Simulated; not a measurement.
## Response to strain in Lu

Base system: Lu in the hcp (Mg type) structure (space group P6_3/mmc, No. 194; relaxed with 0.1 eV smearing).

Space group P6₃/mmc (No. 194); a = b = 3.4432 Å, c = 5.3669 Å, α = β = 90.00°, γ = 120.00°

```csv
atom,site,symmetry,x,y,z
Lu,2c,-6m2,0.3333,0.6667,0.2500
```

Strains are applied to the cell and any free atomic positions relax.

Calculations: DFT with PBEsol, PAW potentials and a 420 eV plane-wave cutoff, no spin-orbit coupling.

Candidates:
(a) isotropic strain +1.50 %
(b) isotropic strain −3.00 %
(c) isotropic strain −2.50 %

Notes on the quantities. energy relative to the base: free energy F.

### Question
Order them by energy relative to the base, lowest first.

### Answer
(a) isotropic strain +1.50 % (+8.3 meV/atom), (c) isotropic strain −2.50 % (+25 meV/atom), (b) isotropic strain −3.00 % (+37 meV/atom)

Whether these cells are dynamically stable was not tested.
